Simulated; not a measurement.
A run: Yb with a change (pressure 45 GPa); PBEsol, without spin-orbit coupling.

Input:

Input:
```yaml
crystal:
  lattice:
    - [0, 2.1108553434, 2.1108553434]
    - [2.1108553434, 0, 2.1108553434]
    - [2.1108553434, 2.1108553434, 0]
  atoms:
    - { symbol: Yb, position: [0, 0, 0] }
basis: { ecutwfc: 420, ecutrho_ratio: 4, xc_grid: 2, fft_grid_basis: typed }
kpoints: { mp_grid: { grid: [16, 16, 16] } }
hamiltonian:
  xc: pbesol
  dispersion: none
  pseudopotentials: { kind: paw }
scf: { occupations: { method: fermi_dirac, width: 0.05 } }
relax: { f_tol: 0.01, max_steps: 60, cell: { stress_tol: 0.02, p_target: 45.0 } }
output: { forces: true, stress: true }
checkpoint: { write: state.ck, write_every: 1000 }
```

Output (explanatory and most iteration lines left out):

```
Relaxation: its limit of steps is 60 (relax.max_steps)
Pseudopotential: Yb, paw, valence charge 24
Crystal: 1 atoms, lattice volume = 18.811 Å³
Basis set: ecut = 420 eV, 339 PW (Γ), exchange–correlation on 40×40×40 points (8 copies of the dense FFT grid, shifted against one another)
Bands: 16, of which v1, the nominal top of the filled ones, is band 12 counted from 1 (11 counted from 0)
Symmetry: 48 space group operations
Space group: Fm-3m (ITA 225), of the structure as read, at distance tolerance 2.7e-5 Å
k-points: 145 of 4096
Functional: x = pbesol(κ = 0.804, μ = 0.12345679012345678), c = pbesol(β = 0.046)
SCF iter   1: F=—  HF=-13675.676811 eV  |F-HF|=—  |Δ(HF+E_count)|=         —  Δρ=6.30e-3  dr2=5.78e-3  ethr=1.77e-3  ⟨swp⟩=6.6  Hψ=14633  notcnv=0
SCF iter   2: F=—  HF=-13675.674190 eV  |F-HF|=—  |Δ(HF+E_count)|=   2.62e-3  Δρ=3.77e-3  dr2=2.16e-3  ethr=2.41e-5  ⟨swp⟩=2.6  Hψ=5417  notcnv=0
SCF 1 converged in 6 iterations: F = -13675.673906 eV  dr2 = 5.57e-10
relax step   1: F+E_penalty+E_count = -13675.67390628 eV  Δ(F+E_penalty+E_count) = +0.000e0 eV  max|allowed force component| = 0.000e0 eV/Å  Δτ_max = 0.0000 Å  P = +30.000 GPa  Ω = 18.811 Å³  (6 SCF iters, dr2 threshold 1.00e-7 eV, accepted)
[... steps on the carried basis left out ...]
relax step   7: F+E_penalty+E_count = -13675.21488341 eV  Δ(F+E_penalty+E_count) = +9.690e-7 eV  max|allowed force component| = 0.000e0 eV/Å  Δτ_max = 0.0000 Å  P = +45.000 GPa  Ω = 16.823 Å³  stress off target by 4.48e-4 GPa  SCF on the basis re-selected at this cell (its energy is not comparable with the rows above)  (7 SCF iters)
SCF converged after 7 iterations
Free energy (F): -13675.214883 eV
Internal energy: -13675.204346 eV  (E = F + TS)
E sigma→0 (E₀):  -13675.209614 eV
Entropy (-TS):   -0.010538 eV (-10.538 meV/atom)
Fermi energy:    23.839203 eV
--- Forces (eV/Å), atoms counted from 1 ---
  atom   1  Yb    -0.00000000    -0.00000000     0.00000000
--- Stress (GPa, compression-positive) ---
       44.999552      -0.000000      -0.000000
       -0.000000      44.999552      -0.000000
       -0.000000      -0.000000      44.999552
  P = ⅓ Tr σ = 44.9996 GPa (449.996 kbar)
--- Relaxed structure (5 steps of the walk, 5 accepted, 2 SCFs on fresh bases) ---
  cell:  # Å, volume = 16.8230 Å³
    - [6.371205420995105e-34, 2.0337216959428144, 2.0337216959428144]
    - [2.0337216959428144, -6.349311245868661e-35, 2.0337216959428144]
    - [2.0337216959428144, 2.0337216959428144, -7.260905146876216e-34]
  atoms:
    - { symbol: Yb, position: [0.0, 0.0, 0.0] }
```

The state of the 4f shell was not checked for lower solutions. Load acts through the strain it causes; cell and atoms are relaxed under it. No phonon test of stability was made. Competing high-pressure phases were not computed. The final runs are not spin-polarised. The cell was made from Yb in the fcc (Cu type) structure (space group Fm-3m, No. 225) by this change: pressure 45 GPa.
